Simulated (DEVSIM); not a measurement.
Structure: Ti/Ta2O5/p-Si capacitor, at 300 K.

Layer 1 from the left is Ta2O5, thickness (nm) 28.0. Layer 2 from the left is Si, thickness (nm) 4500, Na (cm⁻³) 1.6e16.

Metal gate on the left, work function 4.33 eV. Fixed charge at the semiconductor interface 9.2e11 cm⁻² (in units of +e); interface traps 3e11 cm⁻² eV⁻¹, uniform in energy, neutral level at 0.5 of the gap above the valence band.

Constants are typed, rounded textbook-type inputs, not results; the design itself was drawn at random and stands for no fabricated device. Values at 300 K.

Ta2O5: gap (eV) 4.4, affinity (eV) 3.3, permittivity 24. Si: gap (eV) 1.124, affinity (eV) 4.05, permittivity 11.7, Nc (cm⁻³) 2.86e19, Nv (cm⁻³) 3.1e19.

Simulated with DEVSIM: 1D Poisson equation in equilibrium, Boltzmann statistics, complete ionisation; no quantum confinement or tunnelling. Metal contacts follow the ideal Schottky-Mott rule: no Fermi-level pinning, no interface dipoles.

Q: What does the simulation give for the minimum of the low-frequency capacitance, the threshold voltage (band bending 2φF), the flat-band voltage?

A: minimum of the low-frequency capacitance 0.0851 μF/cm²; threshold voltage (band bending 2φF) 0.00 V; flat-band voltage -0.87 V.
